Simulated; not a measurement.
The (320) surface of silicon in its 1x1 cell, relaxed from an ideal cut (the real face may reconstruct), outermost plane spacing 0.38 Å in the ideal cut (in the relaxation 2 Si–Si bonds formed)

Calculation: r2SCAN, at the PBE geometry (plane waves to 500 eV, PAW).

Set-up: 31 atoms, 11.4 Å thick at the start; mesh 5x3x1; 0.025 eV smearing; dipole correction on; single point; no symmetry held, on the structure that PBE left; no spin, no spin-orbit, no U.

```json
{
  "surface energy (mean of both faces)": "105 meV/Å^2",
  "ionisation potential (bulk valence edge below the top vacuum level)": "5.00 eV",
  "electron affinity (the ionisation potential less the bulk band gap)": "4.20 eV",
  "gap_of_the_slab_on_its_k_mesh": "0.29 eV",
  "highest_filled_level_below_the_top_vacuum_level": "5.16 eV",
  "cost": "very roughly 2.8 core-minutes"
}
```
